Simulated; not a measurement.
Reference: CsI (Pm-3m), PBEsol, rigid bands (plane waves, PAW, scalar-relativistic); axes and stresses refer to this cell.

```xyz
2
Lattice="4.5071 0.0000 0.0000 0.0000 4.5071 0.0000 0.0000 0.0000 4.5071" Properties=species:S:1:pos:R:3 pbc="T T T"
Cs     0.0000     0.0000     0.0000
I      2.2535     2.2535     2.2535
```

The hole conductivity mass is 1.09 mₑ, the Seebeck coefficient, n-type 1e19 cm⁻³ comes out as -150 μV/K and the electron conductivity mass comes out as 0.28 mₑ.

Change: functional PBE, cell relaxed with it. What happens to hole conductivity mass, Seebeck coefficient, n-type 1e19 cm⁻³, electron conductivity mass?

hole conductivity mass rises to 1.34 mₑ; Seebeck coefficient, n-type 1e19 cm⁻³ increases in size to -155 μV/K; electron conductivity mass goes up to 0.30 mₑ.

Change: functional r2SCAN on the same cell. What happens to hole conductivity mass, Seebeck coefficient, n-type 1e19 cm⁻³, electron conductivity mass?

hole conductivity mass goes up to 1.15 mₑ; Seebeck coefficient, n-type 1e19 cm⁻³ goes up in size to -291 μV/K; electron conductivity mass rises to 0.55 mₑ.

Masses are for dilute carriers at 300 K, harmonic means over directions unless an axis is named. Seebeck coefficients are for the stated density at 300 K, with one relaxation time for all states and whether or not that doping can be reached. Spin-orbit coupling is left out unless a row names it; without it the gap and masses of crystals with these elements can be far off.
